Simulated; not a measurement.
Start from BAs in the zinc blende structure (space group F-43m, No. 216; a = 4.7679 Å). Axes: x, y, z lie along the cube axes.

Calculations: Kohn–Sham DFT with the PBEsol functional, run with PAW and 420 eV plane waves, without spin-orbit coupling.

A first run, uniaxial strain ε_yy = +0.87 %, gives secant values C11 ≈ 270 GPa and C12 ≈ 69 GPa from its stress. A second run applies biaxial strain −1.08 %, plane normal [001], relaxed out of plane.

**Question.** What does linear elasticity predict for −ε⊥/ε∥ in the second run, and what does the run give?

**Answer.** Linear elasticity: 2 C12/C11 = 0.51. The run gives 0.52; a difference this small can come from the rounding of C11 and C12 as well as from nonlinear terms at these strains and numerical noise.

Whether these cells are dynamically stable was not tested.
